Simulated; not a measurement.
Cubic perovskite PbTiO₃ (cubic high-temperature phase), treated with r²SCAN (PAW).

Numerical settings: plane-wave cutoff 600 eV, 6×6×6 k mesh, no spin polarisation, scalar-relativistic PAW data made under PBE.

Computed at the level's own relaxed cell.

Hill averages of the elastic tensor: K = 192.6 GPa, G = 103.0 GPa. Volume 12.187 Å³/atom, mean atomic mass 60.613 u.

**Question.** Work out the density, the sound velocities of a polycrystal and the elastic Debye temperature at this level.

**Answer.** ρ = 1.66054 × 60.613/12.187 = 8.259 g/cm³. v_l = √[(K + 4G/3)/ρ] = 6.320 km/s and v_t = √(G/ρ) = 3.531 km/s. The mean follows from 3/v_m³ = 1/v_l³ + 2/v_t³: v_m = 3.931 km/s. Θ_D = (ħ/k_B) v_m (6π²/V)^(1/3) = 76.38 K Å s/km × 3.931 × 1.6938 Å⁻¹ = 509 K, counting all atoms of the cell.

Note: the relaxation could not lower the start's symmetry, so the cell can be a saddle point above a distorted one.
